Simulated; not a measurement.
Smallest direct gap on the k points sampled of antifluorite Be2C at several levels of theory

No measured value is used here.

| level (code) | value (eV) |
|---|---|
| LDA | 4.02 |
| BLYP | 4.23 |
| PBE | 4.12 |
| PBEsol | 4.08 |
| RPBE | 4.18 |
| CAM-B3LYP | 7.91 |
| HSE06 | 5.11 |
| PBE0 | 5.79 |
| Hartree–Fock | 11.51 |
| G0W0@HSE06 | 5.74 ± 0.003 |
| G0W0@PBE0 | 5.90 ± 0.003 |
| G0W0@PBEsol | 5.39 ± 0.003 |

Computed values are for a static lattice.  A ± on a computed value is a rough bar: the spread of its extrapolation, a floor set from checks against published values, or a statistical error. G0W0@HSE06, G0W0@PBE0: GW on a hybrid start was not checked against another program. Values are at the measured cell. Cutoffs and k meshes differ between the levels. The program's density-functional and Hartree–Fock values are scalar-relativistic unless marked +SOC, with PAW data made under PBE.

The program is a first-principles code.
